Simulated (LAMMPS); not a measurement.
Impacts of C atoms on a fresh (001) slab of Si (diamond structure) at 300 K, 7° from the normal (azimuth 22°), up to 40 at each energy; slab depth and time followed grow with the energy.

Model: classical MD, pair style tersoff/zbl, file SiC.tersoff.zbl, run in LAMMPS.

```csv
energy (eV),vacant sites below 4 Å (per ion)
20,0.0750
50,0.200
200,3.50
300,5.15
```

Fit a power law, ln y = a + b ln x, to these rows (x is the first column, y the second) and predict the run at x = 100.

Least squares gives a = -7.7559 and b = 1.659. At x = 100 the fit predicts 0.891 per ion. The run itself gave 1.15 ± 0.15, so the fit is 22 % low.

Caution: depths under zero lie above the old surface, the extra atoms can include the ion, and sites are counted after a short relaxation.

Caution: no electronic stopping, which lengthens ranges.

Caution: the (001) face starts bulk-cut, without dimer rows.

Caution (3 of the 5 runs): some ions came near the held bottom, so the tail is cut.
